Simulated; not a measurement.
This concerns the formation energy of Zr_W in W (bcc, Im-3m). Reaction: Zr (hcp) + 63 W (bcc) → cell A.

Cell A: a supercell of 64 sites of W (bcc, Im-3m) with Zr on a W site (8 W at 2.79 Å); spin state with PBE: run without spin, k-point mesh 4×4×4.
```
CELL_PARAMETERS angstrom
     11.02867     0.00000     0.00000
     -3.67622    10.39793     0.00000
     -3.67622    -5.19897     9.00487
ATOMIC_POSITIONS crystal
  W  0.00000 0.00000 0.00000
  W  0.99945 0.99945 0.24992
  W  0.00000 0.00000 0.50000
  W  0.00055 0.00055 0.75008
  W  0.99945 0.24992 0.99945
  W  0.99927 0.24963 0.24963
  W  0.99945 0.24953 0.50000
  W  0.00000 0.25000 0.75000
  W  0.00000 0.50000 0.00000
  W  0.99945 0.50000 0.24953
  W  0.00000 0.50000 0.50000
  W  0.00055 0.50000 0.75047
  W  0.00055 0.75008 0.00055
  W  0.00000 0.75000 0.25000
  W  0.00055 0.75047 0.50000
  W  0.00073 0.75037 0.75037
  W  0.24992 0.99945 0.99945
  W  0.24963 0.99927 0.24963
  W  0.24953 0.99945 0.50000
  W  0.25000 0.00000 0.75000
  W  0.24963 0.24963 0.99927
  W  0.24657 0.24657 0.24657
  W  0.24910 0.24910 0.50000
  W  0.24953 0.24953 0.75008
  W  0.24953 0.50000 0.99945
  W  0.24910 0.50000 0.24910
  W  0.24657 0.50000 0.50000
  W  0.24963 0.50000 0.75037
  W  0.25000 0.75000 0.00000
  W  0.24953 0.75008 0.24953
  W  0.24963 0.75037 0.50000
  W  0.24992 0.75047 0.75047
  W  0.50000 0.00000 0.00000
  W  0.50000 0.99945 0.24953
  W  0.50000 0.00000 0.50000
  W  0.50000 0.00055 0.75047
  W  0.50000 0.24953 0.99945
  W  0.50000 0.24910 0.24910
  W  0.50000 0.24657 0.50000
  W  0.50000 0.24963 0.75037
  W  0.50000 0.50000 0.00000
  W  0.50000 0.50000 0.24657
  Zr 0.50000 0.50000 0.50000
  W  0.50000 0.50000 0.75343
  W  0.50000 0.75047 0.00055
  W  0.50000 0.75037 0.24963
  W  0.50000 0.75343 0.50000
  W  0.50000 0.75090 0.75090
  W  0.75008 0.00055 0.00055
  W  0.75000 0.00000 0.25000
  W  0.75047 0.00055 0.50000
  W  0.75037 0.00073 0.75037
  W  0.75000 0.25000 0.00000
  W  0.75008 0.24953 0.24953
  W  0.75037 0.24963 0.50000
  W  0.75047 0.24992 0.75047
  W  0.75047 0.50000 0.00055
  W  0.75037 0.50000 0.24963
  W  0.75343 0.50000 0.50000
  W  0.75090 0.50000 0.75090
  W  0.75037 0.75037 0.00073
  W  0.75047 0.75047 0.24992
  W  0.75090 0.75090 0.50000
  W  0.75343 0.75343 0.75343
```

Reference: Zr (hcp, P6₃/mmc), 2 atoms in the cell, k-point mesh 24×24×12 on the run's own vectors. Conventional cell: a = b = 3.231 Å, c = 5.178 Å, α = β = 90.00°, γ = 120.00°.

Reference: W (bcc, Im-3m), 64 atoms in the cell, the relaxed perfect crystal repeated, atoms not moved again; spin state with PBE: run without spin, k-point mesh 4×4×4 on the run's own vectors.

Computed with an electronic-structure code (plane waves, PAW), the program's default PAW set, cutoff 420 eV, 500 eV for r2SCAN. The structures are at rest with PBE, within the held lattices; other levels are single points on them. Neutral cells; Fermi-Dirac smearing of at most 0.10 eV in the solids, energies taken to zero width. The lattices are those relaxed with PBE, so at other levels the solids can be strained, which adds to the spread. Larger cells are relaxed from a start prepared with the learned potential CHGNet, on a coarser mesh till forces fall under 0.03 eV/Å, which some starts already meet. A dispersion term (D3(BJ), or D4 for r2SCAN) was computed beside these levels and is taken off wherever the name lacks it. The PAW files were made for PBE and serve at the other functionals too. Space groups of crystals are read within 0.01 Å. Nuclei at rest; no vibrational terms. The structures are the rest points that the relaxations reached, not proven lowest. The runs are scalar-relativistic, without spin-orbit coupling. No correction for cell size. Mesh and cell size may move defect energies by 0.1 eV or more. Cell A has symmetry Im-3m within 0.02 Å and got no random move, so less symmetric positions, which may lie lower, weren't tried.

Predict the value from r2SCAN.

0.05 eV, for Zr (hcp) + 63 W (bcc) → cell A.

List the value at the remaining levels and say how far they part.


```csv
Functional,value (eV),less r2SCAN
PBE,0.05,0.00
```

The levels shown span only 0.00 eV, too little to tell them apart.

The program is a quantum-chemistry and plane-wave code.
